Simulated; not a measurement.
The reference is SnO2 in the rutile structure (space group P4_2/mnm, No. 136; a = 4.8276 Å, c = 3.2381 Å). Axes: x, y, z lie along a, b, c of the conventional cell.

Computed with Kohn–Sham DFT with the PBE functional, run with PAW and 420 eV plane waves, spin-orbit coupling left out.

For the base:

| Quantity | Result |
|---|---|
| Pressure | 0.00 GPa |
| Valence-band top at Γ | 0.00, -0.74, -0.74 eV |

Now apply this change: a pure shear with ε_xz = ε_zx = 0.0200; the atoms relax in the strained cell.

Problem. What happens to the pressure?

Solution. The pressure (mean of the normal stresses, compression positive) goes from zero to 0.12 GPa.

Problem. What happens to the energy relative to the base?

Solution. The energy increases by 5.3 meV/atom.

Problem. What does the calculation give for the largest internal atomic displacement after the change?

Solution. The largest internal atomic displacement is 0.016 Å.

Problem. How does this affect the valence-band top at Γ?

Solution. The valence-band top at Γ (three highest levels, from the VBM) becomes 0.00, -0.73, -0.74 eV (base: 0.00, -0.74, -0.74 eV).

The levels and masses belong to the bands next to the band gap. No phonon test of stability was made.
